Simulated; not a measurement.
An unnamed-code run: BP with a change (strain tensor (xx, yy, zz, yz, xz, xy) = (−0.35, −0.52, +0.01, +0.29, +0.28, −0.24) %); PBE (unnamed code; PAW; 420 eV plane waves; without spin-orbit coupling).

Input:

Unnamed-code input:
```yaml
crystal:
  lattice:
    - [0.0007959828, 2.269005852, 2.281059306]
    - [2.2725309188, 0.0011371183, 2.2807181705]
    - [2.2608186003, 2.2569523981, 0.0128494368]
  atoms:
    - { symbol: P, position: [0.75, 0.75, 0.75] }
    - { symbol: B, position: [0, 0, 0] }
basis: { ecutwfc: 420, ecutrho_ratio: 4, xc_grid: 2, fft_grid_basis: typed }
kpoints: { mp_grid: { grid: [12, 12, 12] } }
hamiltonian:
  xc: pbe
  dispersion: none
  pseudopotentials: { kind: paw }
scf: { occupations: { method: fermi_dirac, width: 0.05 }, convergence: { dr2_threshold: 0.0000000002 } }
relax: { f_tol: 0.005, max_steps: 50 }
output: { forces: true, stress: true }
checkpoint: { write: state.ck, write_every: 1000 }
```

Output:

```
Relaxation: its limit of steps is 50 (relax.max_steps)
WARN dft: RAYON_NUM_THREADS=1 ignored (pool sized by the plan → 1); use --threads N
Pseudopotentials: kind: paw
Pseudopotential: P, paw, valence charge 5
Pseudopotential: B, paw, valence charge 3
Functional definition: PBE
Crystal: 2 atoms, lattice volume = 23.323 Å³
Basis set: ecut = 420 eV, 459 PW (Γ), exchange–correlation on 48×48×48 points (8 copies of the dense FFT grid, shifted against one another)
Bands: 8, of which v1, the nominal top of the filled ones, is band 4 counted from 1 (3 counted from 0)
Symmetry: 1 space group operations
Space group: P1 (ITA 1), of the structure as read, at distance tolerance 2.9e-5 Å
k-points: 868 of 1728 (time reversal used)
Initial density: superposition of atomic densities (neutral atoms: chi_scale 0, normalization atom), corrected by the library's trained network
Initial wavefunctions: pseudopotential atomic-orbital guess
Eigensolver: davidson
Functional: x = pbe(κ = 0.804, μ = 0.2195149727645171), c = pbe(β = 0.06672455060314922)
SCF iter   1: F=—  HF=-912.444652 eV  |F-HF|=—  |Δ(HF+E_count)|=         —  Δρ=1.58e-3  dr2=5.19e-4  ethr=1.77e-3  ⟨swp⟩=6.1  Hψ=65219  notcnv=0
all-band conjugate gradients solve this SCF's bands
preconditioner: auto → none
SCF iter   2: F=—  HF=-912.444782 eV  |F-HF|=—  |Δ(HF+E_count)|=   1.30e-4  Δρ=8.79e-4  dr2=1.76e-4  ethr=6.48e-6  ⟨swp⟩=2.3  Hψ=17163  notcnv=0
SCF iter   3: F=—  HF=-912.444748 eV  |F-HF|=—  |Δ(HF+E_count)|=   3.33e-5  Δρ=4.12e-4  dr2=1.87e-5  ethr=2.20e-6  ⟨swp⟩=2.0  Hψ=9796  notcnv=0
SCF iter   4: F=—  HF=-912.444771 eV  |F-HF|=—  |Δ(HF+E_count)|=   2.22e-5  Δρ=1.31e-4  dr2=5.01e-6  ethr=2.34e-7  ⟨swp⟩=2.0  Hψ=10418  notcnv=0
SCF iter   5: F=—  HF=-912.444770 eV  |F-HF|=—  |Δ(HF+E_count)|=   9.82e-7  Δρ=3.64e-5  dr2=3.89e-7  ethr=6.26e-8  ⟨swp⟩=2.0  Hψ=9759  notcnv=0
SCF iter   6: F=—  HF=-912.444769 eV  |F-HF|=—  |Δ(HF+E_count)|=   2.66e-7  Δρ=1.05e-5  dr2=3.24e-8  ethr=4.87e-9  ⟨swp⟩=2.0  Hψ=10201  notcnv=0
SCF iter   7: F=—  HF=-912.444769 eV  |F-HF|=—  |Δ(HF+E_count)|=   9.39e-9  Δρ=2.73e-6  dr2=2.20e-9  ethr=4.05e-10  ⟨swp⟩=2.0  Hψ=9798  notcnv=0
SCF iter   8: F=-912.444769 eV  HF=-912.444769 eV  |F-HF|=2.73e-12  |Δ(HF+E_count)|=  6.66e-10  Δρ=1.20e-7  dr2=4.14e-12  ethr=2.50e-12  ⟨swp⟩=3.0  Hψ=27575  notcnv=0
SCF 1 converged in 8 iterations: F = -912.444769 eV  dr2 = 4.14e-12
relax step   1: F+E_penalty+E_count = -912.44476936 eV  Δ(F+E_penalty+E_count) = +0.000e0 eV  max|allowed force component| = 4.490e-2 eV/Å  Δτ_max = 0.0000 Å  (8 SCF iters, accepted)
density extrapolation: transplant  |δρ|_rms = 6.515e-2 e/Å³  SAD shift = 3.918e-4 e/Å³
Crystal: 2 atoms, lattice volume = 23.323 Å³
Initial density: handed on by an earlier stage of this run
Initial wavefunctions: those handed on with the density
iter 1 solved again at ethr=4.70e-8 eV; its pass at ethr=3.10e-3 eV (dr2=3.76e-6 eV) is discarded
SCF iter   1: F=—  HF=-912.444872 eV  |F-HF|=—  |Δ(HF+E_count)|=         —  Δρ=1.61e-4  dr2=3.98e-6  ethr=4.70e-8  ⟨swp⟩=2.7  Hψ=38317  notcnv=0
preconditioner: auto → none
SCF iter   2: F=—  HF=-912.444871 eV  |F-HF|=—  |Δ(HF+E_count)|=   7.87e-7  Δρ=6.72e-5  dr2=5.40e-7  ethr=4.70e-8  ⟨swp⟩=1.5  Hψ=8047  notcnv=0
SCF iter   3: F=—  HF=-912.444871 eV  |F-HF|=—  |Δ(HF+E_count)|=   9.09e-8  Δρ=9.02e-6  dr2=8.59e-9  ethr=6.75e-9  ⟨swp⟩=2.1  Hψ=9611  notcnv=0
SCF iter   4: F=-912.444871 eV  HF=-912.444871 eV  |F-HF|=6.99e-11  |Δ(HF+E_count)|=   2.47e-9  Δρ=7.07e-7  dr2=1.17e-10  ethr=2.50e-12  ⟨swp⟩=3.4  Hψ=27849  notcnv=0
SCF 2 converged in 4 iterations: F = -912.444871 eV  dr2 = 1.17e-10
relax step   2: F+E_penalty+E_count = -912.44487108 eV  Δ(F+E_penalty+E_count) = -1.017e-4 eV  max|allowed force component| = 2.205e-2 eV/Å  Δτ_max = 0.0009 Å  (4 SCF iters, accepted)
density extrapolation: transplant  |δρ|_rms = 6.515e-2 e/Å³  SAD shift = 3.787e-4 e/Å³
Crystal: 2 atoms, lattice volume = 23.323 Å³
SCF iter   1: F=—  HF=-912.444904 eV  |F-HF|=—  |Δ(HF+E_count)|=         —  Δρ=1.56e-4  dr2=3.71e-6  ethr=4.65e-7  ⟨swp⟩=2.0  Hψ=24921  notcnv=0
preconditioner: auto → none
SCF iter   2: F=—  HF=-912.444904 eV  |F-HF|=—  |Δ(HF+E_count)|=   3.00e-7  Δρ=6.52e-5  dr2=5.10e-7  ethr=4.63e-8  ⟨swp⟩=1.0  Hψ=13896  notcnv=0
SCF iter   3: F=—  HF=-912.444904 eV  |F-HF|=—  |Δ(HF+E_count)|=   7.65e-9  Δρ=8.59e-6  dr2=7.84e-9  ethr=6.38e-9  ⟨swp⟩=2.0  Hψ=9548  notcnv=0
SCF iter   4: F=-912.444904 eV  HF=-912.444904 eV  |F-HF|=1.17e-10  |Δ(HF+E_count)|=   2.20e-9  Δρ=8.80e-7  dr2=1.86e-10  ethr=2.50e-12  ⟨swp⟩=3.2  Hψ=27932  notcnv=0
SCF 3 converged in 4 iterations: F = -912.444904 eV  dr2 = 1.86e-10
relax step   3: F+E_penalty+E_count = -912.44490359 eV  Δ(F+E_penalty+E_count) = -3.250e-5 eV  max|allowed force component| = 9.319e-5 eV/Å  Δτ_max = 0.0009 Å  (4 SCF iters, accepted)
SCF converged after 4 iterations
Stability not checked (too_few_readings)
Free energy (F): -912.444904 eV
Harris-Foulkes:  -912.444904 eV  (|F-HF|=1.17e-10)
Internal energy: -912.444904 eV  (E = F + TS)
E sigma→0 (E₀):  -912.444904 eV
Entropy (-TS):   -0.000000 eV (-0.000 meV/atom)
Fermi energy:    9.891527 eV
--- Per-component energies (eV) ---
  E_band       = 22.316925
  E_kinetic    = 121.780721
  E_local      = -67.783315  (includes V_loc(G=0)·N_el)
  E_nonlocal   = 45.037994
  E_hartree    = 17.030510
  E_xc         = -94.887575
  E_vxc        = -100.568346  (∫ρ·V_xc dr)
  E_paw        = -647.967654  (= ΣΔE_a)
  E_vpaw       = -10.211142  (= ΣTr[D̂ρ^β])
  E_aug_tail   = 0.000001  (compensation charges beyond the density's cutoff)
  E_ewald      = -285.655585
  E_smearing   = -0.000000  (= −TS)
  E_closure    = 0.000000  (closes the sum)
  Σ components = -912.444904   (vs F -912.444904, Δ=0.00e0)
  [band-id]    e_kinetic+e_local+e_nonlocal+2·e_hartree+e_vxc+e_vpaw+e_augmentation_tail = 22.316932   (vs E_band 22.316925, Δ=6.51e-6)
--- Forces (eV/Å), atoms counted from 1 ---
  atom   1  P      0.00007258     0.00007528    -0.00009121
  atom   2  B     -0.00007706    -0.00007950     0.00009518
  max |Σ_I F_I| component: 4.48e-6 eV/Å
--- Stress (GPa, compression-positive) ---
        1.595926       0.910053      -1.029397
        0.910053       2.048798      -1.089851
       -1.029397      -1.089851       0.622111
  P = ⅓ Tr σ = 1.4223 GPa (14.223 kbar)
  The stress holds the Pulay correction. Without it, at fixed plane waves, as pw.x and ABINIT print it: P = 1.2906 GPa
  The stress includes an estimate of the error left by incomplete SCF convergence (largest component 0.0001 GPa).
--- Band table ---
  band table: none
--- Relaxed structure (3 steps of the walk, 3 accepted, 0 SCFs on fresh bases) ---
  F+E_penalty+E_count = -912.44490359 eV   max|allowed force component| = 9.319e-5 eV/Å
  atoms:
    - { symbol: P, position: [0.7497768062904393, 0.749800641003242, 0.7507084970676124] }
    - { symbol: B, position: [0.00022319370956094215, 0.00019935899675788493, -0.0007084970676125616] }
```

No phonon test of stability was made. The cell was made from BP in the zinc blende structure (space group F-43m, No. 216) by this change: strain tensor (xx, yy, zz, yz, xz, xy) = (−0.35, −0.52, +0.01, +0.29, +0.28, −0.24) %.
